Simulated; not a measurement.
Amorphous Si24O50Sn, 75 atoms at 2.34 g/cm³, one PBE-relaxed geometry, zone centre. Methods: PBE, scalar-relativistic without spin-orbit coupling; r2SCAN, scalar-relativistic without spin-orbit coupling; HSE06, scalar-relativistic without spin-orbit coupling. Plane waves to 420 eV (r2SCAN 500 eV); exact exchange is cut at the cell's faces. At PBE the levels at both edges of the gap sit on few of the 75 atoms (band-tail or defect states), so their spacing is not the gap between spread-out bands. The higher rungs were started with moments on some atoms, which died out.

It comes from a melt-quench run on a machine-learned potential (CHGNet), relaxed afterwards by DFT. O atoms were pushed apart under 1.9 Å during the dynamics, to hinder bonds among them. The hot cell started wider than the set density and was brought back towards it in steps. It is the lowest in DFT energy of 2 quenches. It is a model cell: composition and starting density were chosen by hand, and all elements were melted together. No dispersion term was used. Its density started from a set value of 2.34 and ended at 2.34 g/cm³. The simulated quench (nominally 480 K/ps over its main leg) is rapid and tends to freeze in more defects than a deposited or slowly cooled glass has. A cell of this size samples the disorder only roughly. The volume was held where the preparation left it and the shape relaxed, at a PBE pressure of -0.1 GPa (tension).

The relaxation ran on the zone centre alone. At PBE the level gap is 2.83 eV on a 2×2×2 Γ-centred mesh, and the spacing at the zone centre alone 2.83 eV.

Question: What zone-centre spacing does r2SCAN give, roughly?

Answer: 3.37 eV (+0.54 eV against PBE).

Question: What zone-centre spacing does HSE06 give, roughly?

Answer: 4.57 eV (+1.74 eV against PBE).

The highest filled and the lowest empty state spread over these numbers of atoms (participation numbers): PBE: 4.3 and 8.7; r2SCAN: 4.2 and 7.9; HSE06: 4.3 and 9.1.
